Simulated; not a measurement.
Consider MoSe₂ in the 2H-MoS2 type structure (space group P6_3/mmc, No. 194; a = 3.228 Å, c = 12.347 Å; layered, stacked along the Cartesian z axis). Axes: x lies along a and z along c of the hexagonal cell.

Modification: biaxial strain −2.23 %, plane normal [001] (Cartesian); in-plane vectors clamped, the third vector and the atoms free.

Levels (PAW): PBEsol-D3(BJ) (420 eV, no spin-orbit coupling); PBEsol+SOC (420 eV, spin-orbit coupling included).

The geometry is relaxed with PBEsol-D3(BJ).

| Quantity | Value |
|---|---|
| PBEsol-D3(BJ) band gap | 0.60 eV |
| PBEsol-D3(BJ) valence-band top at Γ | 0.00, -0.59, -1.14 eV |
| PBEsol-D3(BJ) electron mass | 0.33, 0.36, 0.49 mₑ (off the special points) |

### Question
Predict the band gap, valence-band top at Γ and electron mass from PBEsol+SOC.

### Answer
The band gap drops by 0.01 eV (0.60 eV → 0.59 eV); the valence-band top at Γ (three highest Kramers pairs, from the VBM) goes from 0.00, -0.59, -1.14 eV to 0.00, -0.62, -1.07 eV; the electron mass (principal values) goes from 0.33, 0.36, 0.49 mₑ (off the special points) to 0.34, 0.40, 0.48 mₑ (off the special points).

Single points use the geometry relaxed with PBEsol-D3(BJ). The spin-orbit shifts are approximate. Masses are band curvatures over ±0.01 Å⁻¹ around the edge. Relaxations started from symmetric cells, and stability against distortions was not tested. No dispersion term is included in some or all runs, though the crystal is layered or molecular.
